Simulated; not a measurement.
Band offset of BaSe/KBr (001) on BaSe by the potential line-up, from a (001) superlattice of 6 layers of BaSe and 6 of KBr (both in the rock salt type), in-plane lattice that of BaSe; the cell holds Ba6Se6K6Br6. Offsets are the edge of KBr less that of BaSe.

These are PBE (plane waves to 420 eV, PAW) values and carry that method's errors. Spin–orbit coupling is left out; PBE gaps are too small against experiment. Its k-point mesh 5×5×1, Fermi–Dirac width 0.01 eV.

| quantity (eV) | BaSe | KBr |
|---|---|---|
| valence edge over the bulk's mean potential (PBE) | 1.445 | -0.955 |
| conduction edge over the same (PBE) | 3.467 | 3.386 |

In the superlattice the mean electrostatic potential energy in KBr lies +0.525 eV against that in BaSe (PBE).

Problem. Work out the offsets and the type of alignment.

Solution. Valence: -0.955 − (1.445) + (+0.525) = -1.875 eV. Conduction: 3.386 − (3.467) + (+0.525) = +0.444 eV. The junction is type I (straddling).
